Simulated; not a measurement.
Take Si in the diamond structure (space group Fd-3m, No. 227; a = 5.4699 Å) as the base.

The other end (x = 1) is Ge in the diamond structure (space group Fd-3m, No. 227): 23.92 Å³/atom, gap zero.

Level of theory: PBE, PAW, cutoff 420 eV, no SOC, earlier PAW set.

Before the change:

Band gap: 0.61 eV
Volume per atom: 20.46 Å³

Modification: Ge replaces 87.5 % of the Si, ordered in a cell of 8 atoms (starting symmetry Amm2) and fully relaxed.

Starting cell:

```
SiGe7
1.0
    0.00000    -2.86365    -2.86365
   -5.72729     2.86365    -2.86365
    5.72729     2.86365    -2.86365
Ge Si
7 1
Cartesian
 -2.86365   2.86365  -2.86365
  0.00000   2.86365  -5.72729
  0.00000   0.00000  -2.86365
  2.86365   2.86365  -2.86365
 -1.43182   1.43182  -4.29547
  1.43182   4.29547  -4.29547
  1.43182   1.43182  -1.43182
  4.29547   1.43182  -4.29547
```

**Question.** What happens to the band gap?

**Answer.** The band gap changes from 0.61 eV to zero.

**Question.** Estimate the effect on the volume per atom.

**Answer.** The volume per atom rises by 2.928 Å³ (20.46 Å³ → 23.38 Å³).

Each cell is one ordered arrangement of few atoms, which overstates ordering effects compared with a random alloy. Stability against distortions was not tested. The final runs are not spin-polarised. Gaps under 0.05 eV, about the width of the smearing, are given as zero. The zero or small gap of SiGe7 and Ge can change with the level of theory.
